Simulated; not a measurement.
The starting structures come from a database of crystals and need not be the phases stable at ambient conditions.

 Where the default PAW files enter, the runs use the earlier of the program's two default sets.

By LDA and PBEsol, the system below comes out a metal.

Here is the system:

```
CELL_PARAMETERS angstrom
      4.21861     0.00000     0.00000
     -2.10931     3.65343     0.00000
      2.10931     1.21781     1.72224
ATOMIC_POSITIONS crystal
  Si 0.00000 0.50000 0.50000
  Rh 0.00000 0.00000 0.00000
```

Space group of this cell: Pm-3m, CsCl type. The cell is taken as given; by PBEsol its mean pressure is -7.9 GPa.

The current runs along the normal of the first two printed vectors, the (111) plane. All runs by the program, plane waves and PAW, without spin-orbit coupling; the base is PBEsol. The conductance is summed on a 30 × 30 mesh across the current, so the last printed digit may hang on the mesh.

| run | mean pressure (GPa) | G/A, both spins (10¹⁵ S/m²) |
|---|---|---|
| base | -7.9 | 1.16 |
| all lengths scaled by 0.98 | 6.1 | 1.19 |
| all lengths scaled by 1.02 | -18.0 | [?] |
| lda in place of pbesol | -11.9 | 1.16 |

Fill in the missing entry.


- all lengths scaled by 1.02, G/A, both spins (10¹⁵ S/m²): 1.13
